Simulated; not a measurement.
Surface energy of the (111) surface of fcc Ni, ferromagnetic in its 1x1 cell, outermost plane spacing 2.03 Å in the ideal cut, worked from total energies, which count from the potentials' own zero.

These are PBE (plane waves to 420 eV, PAW) values and carry that method's errors.

Slab: 2 atoms, 2.0 Å thick at the start (thin: gaps and levels are the slab's own); k 17x17x1, smearing 0.1 eV, dipole-corrected; all atoms relaxed; symmetry of the start imposed; spin-polarised, no spin-orbit, no U.

| quantity | value |
|---|---|
| slab, Ni2 | -11678.1562 eV |
| bulk cell, Ni, on the slab's in-plane mesh | -5839.7218 eV |
| area of one face | 5.363 Å² |

Q: What surface energy follows, as the mean over the slab's two faces?

A: the slab holds N = 2 bulk cells, so E(slab) − N·E(bulk) = 1.287 eV. Divided by 2A = 10.73 Å² this is 120.0 meV/Å², and with 1 eV/Å² = 16.02 J/m², γ = 1.92 J/m².
